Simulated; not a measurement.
The reference is Sr in the fcc (Cu type) structure (space group Fm-3m, No. 225).

```
Sr
1.0
    0.00000     2.96126     2.96126
    2.96126     0.00000     2.96126
    2.96126     2.96126     0.00000
Sr
1
Direct
  0.00000   0.00000   0.00000
```

Cartesian axes are those of the cell as printed.

Calculations: PBEsol, PAW, 420 eV (spin-orbit coupling left out).

Strains are applied to the cell and any free atomic positions relax; under biaxial strain the out-of-plane vector relaxes too.

One change was made to it. Results:

```json
[
 {"quantity": "shortest interatomic distance", "base": "4.188 Å", "after": "4.083 Å"},
 {"quantity": "energy relative to the base (free energy F)", "base": "0 meV/atom", "after": "+2.9 meV/atom"},
 {"quantity": "pressure (mean of the normal stresses, compression positive)", "base": "0.0 GPa", "after": "0.3 GPa"}
]
```

Name the change that was made.
A. biaxial strain −2.00 %, plane normal [001], relaxed out of plane
B. biaxial strain −2.50 %, plane normal [001], relaxed out of plane
C. biaxial strain −0.50 %, plane normal [001], relaxed out of plane

B, biaxial strain −2.50 %, plane normal [001], relaxed out of plane. For comparison, the shortest interatomic distance in the other runs: biaxial strain −2.00 %, plane normal [001], relaxed out of plane gives 4.104 Å; biaxial strain −0.50 %, plane normal [001], relaxed out of plane gives 4.167 Å.

Stability against distortions was not tested.
